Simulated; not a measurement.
Here is the system:

```xyz
6
Lattice="-2.8754 2.8579 4.3117 2.8667 -2.7423 4.2312 2.9051 2.7720 -4.2369" Properties=species:S:1:pos:R:3 pbc="T T T"
Si     0.0082     2.8344     2.1825
Si    -0.0026     0.0105    -0.0161
S      1.4336     1.1979    -1.0976
S      1.2471     4.2345     1.1266
S      1.4480     1.6605     3.2713
S      1.6710    -1.3189     5.3186
```

No spin polarisation.

Method: PBE/PAW, no spin-orbit coupling. Settings: 8×8×8 k-points, 0.05 eV Fermi–Dirac smearing.

**Question.** Predict the gap character, band gap and smallest direct gap.

**Answer.** The gap character is indirect, k = (3/8, -3/8, 3/8) in the run's primitive reciprocal basis → Γ, the band gap comes out as 3.30 eV and the smallest direct gap is 3.32 eV.

The cells carry an imposed strain or load. Stability against distortions was not tested. The cell was made from SiS₂ (space group I-42d, No. 122) by this change: strain tensor (xx, yy, zz, yz, xz, xy) = (+2.14, −0.37, −2.02, +1.33, −0.10, +0.53) %.
